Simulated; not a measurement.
Base system: CoSi$_{2}$ in a hypothetical AlB$_{2}$-type cell (space group P6/mmm, No. 191); the known phase of CoSi$_{2}$ is cubic, of the fluorite type.

```yaml
crystal:
  lattice:
    - [4.11873, 0.00000, 0.00000]
    - [-2.05937, 3.56693, 0.00000]
    - [0.00000, 0.00000, 2.47741]
  atoms:
    - { symbol: Co, position: [0.00000, 0.00000, 0.00000] }
    - { symbol: Si, position: [0.33333, 0.66667, 0.50000] }
    - { symbol: Si, position: [0.66667, 0.33333, 0.50000] }
```

The values are results of PBEsol (plane waves to 420 eV, PAW, scalar-relativistic without spin-orbit coupling), not measurements.

One change was made to it. Results:

```json
[
 {"quantity": "density", "base": "5.25 g/cm³", "after": "5.22 g/cm³"},
 {"quantity": "shortest interatomic distance", "base": "2.378 Å", "after": "2.383 Å"}
]
```

Q: Name the change that was made.
A. P = −1 GPa
B. P = 10 GPa
C. P = 0.7 GPa

A: A, P = −1 GPa. For comparison, the density in the other runs: P = 0.7 GPa gives 5.27 g/cm³; P = 10 GPa gives 5.55 g/cm³.

Relaxations keep the symmetry of their start, so a distortion to a lower symmetry or another phase is not found. Starting moments died away in a run here; a magnetic solution may still exist. Run without spin polarisation: CoSi2.

The program is a code for electronic structure.
